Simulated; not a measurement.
Starting structure for F on the (100) surface of silicon (p(2x2) alternately buckled dimers; a constructed slab, bottom: monofluoride dimers), one in a cell of 60 Å², started at the site 'over Si at depth 1.5 Å'.

```
CELL_PARAMETERS angstrom
      7.73575     0.00000     0.00000
      0.00000     7.73575     0.00000
      0.00000     0.00000    30.50000
ATOMIC_POSITIONS crystal
  Si 0.34226 0.00000 0.37232
  Si 0.66082 0.00000 0.37206
  Si 0.34084 0.50000 0.37222
  Si 0.65934 0.50000 0.37210
  Si 0.25000 0.25000 0.41095
  Si 0.75000 0.25000 0.41095
  Si 0.25000 0.75000 0.41095
  Si 0.75000 0.75000 0.41095
  Si 0.00000 0.25000 0.45579
  Si 0.50000 0.25000 0.45579
  Si 0.00000 0.75000 0.45579
  Si 0.50000 0.75000 0.45579
  Si 0.99109 0.00000 0.50049
  Si 0.50183 0.00000 0.50081
  Si 0.99774 0.50000 0.50056
  Si 0.50816 0.50000 0.50077
  Si 0.24573 0.00000 0.54206
  Si 0.74530 0.00000 0.54869
  Si 0.25380 0.50000 0.54208
  Si 0.75328 0.50000 0.54867
  Si 0.24815 0.24996 0.58580
  Si 0.75073 0.24994 0.59498
  Si 0.24815 0.75004 0.58580
  Si 0.75073 0.75006 0.59498
  Si 0.01345 0.23487 0.63656
  Si 0.48578 0.26496 0.63583
  Si 0.01345 0.76513 0.63656
  Si 0.48578 0.73504 0.63583
  Si 0.08268 0.00000 0.68490
  Si 0.36971 0.00000 0.65922
  Si 0.12998 0.50000 0.65955
  Si 0.41830 0.50000 0.68427
  F  0.27587 0.00000 0.32195
  F  0.72419 0.00000 0.32143
  F  0.27387 0.50000 0.32191
  F  0.72280 0.50000 0.32147
  F  0.01345 0.23487 0.71048
```

These are PBE (plane waves to 420 eV, PAW) values and carry that method's errors.

Slab: 37 atoms, 11.1 Å thick at the start with caps and adatoms under the adsorbate (thin: gaps and levels are the slab's own); k 3x3x1, smearing 0.01 eV, dipole-corrected; 16 atoms held, the rest relaxed; no symmetry held; spin-polarised, no spin-orbit, no U, no dispersion correction. Held atoms (counted from 1): 1, 2, 3, 4, 5, 6, 7, 8, 9, 10, 11, 12, 33, 34, 35, 36.

### Question
Which atoms move most when this structure relaxes, how far, and what energy is gained?

### Answer
the energy falls by 2.48 eV. The run ends with a moment of 0.3 μB a cell, a value that depends on the mesh. At the end it is bonded to Si. In PBE it is, or lies within 0.03 eV of, the lowest of the starts that converged. Moves over a fifth of the largest (Å, atoms counted from 1):

| atom | Δx | Δy | Δz |
|---|---|---|---|
| F37 | 0.19 | -1.82 | 0.43 |
| Si30 | 0.31 | 0.00 | 0.23 |

Path of the relaxation:

| step | E − E_final (eV) | largest force component (eV/Å) |
|---|---|---|
| 1 | 2.478 | 1.172 |
| 3 | 1.784 | 2.065 |
| 4 | 1.301 | 2.244 |
| 6 | 0.498 | 0.815 |
| 7 | 0.302 | 0.753 |
| 9 | 0.088 | 0.334 |
| 10 | 0.026 | 0.164 |
| 12 | 0.000 | 0.021 |
